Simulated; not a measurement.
**H_O in spinel MgAl2O4**

Calculation: PBE, PAW (plane waves to 420 eV). Cell: 56 sites, 1×1×1; final energies on a 2×2×2 Γ-centred mesh. Site at the start: the O site. Energies of charged states are corrected for periodic images (point charge plus alignment at distant sites). Dielectric constants: PBE linear response of the host. Finite-size and sampling errors can reach tenths of an eV here.  Spin–orbit coupling is left out. Each state is the lowest found from its start.

In at least one state atoms left their starting sites on relaxation (a large move, or an atom on the emptied site), so the name describes the start.

```json
[
 {"charge": "+1", "moment (μB)": "not spin-polarised", "point group": "C3v", "largest move off a lattice site (Å)": "0.13", "image correction with alignment (eV)": "0.14"},
 {"charge": "0*", "moment (μB)": "quenched", "point group": "C3v", "largest move off a lattice site (Å)": "0.11", "image correction with alignment (eV)": "–"},
 {"charge": "−1", "moment (μB)": "not spin-polarised", "point group": "C1", "largest move off a lattice site (Å)": "1.42", "image correction with alignment (eV)": "0.34"}
]
```

* At this level the carrier isn't localised at the defect: at charge 0 electrons occupy the conduction band. Such a state is shallow or no state of the defect, and this cell gives it no level.

Point groups are those of the whole cell at tolerances of 0.03 and 0.1 Å ("near" where only the looser one holds); none is given for unsettled states.

Starting moments that weren't kept: charge 0 began with 1 μB and ended with 0.0.

Flagged in the runs: a host whose relaxation on this sampling wasn't shown to rest.

All states together cost about 20 core-minutes (a rough figure).
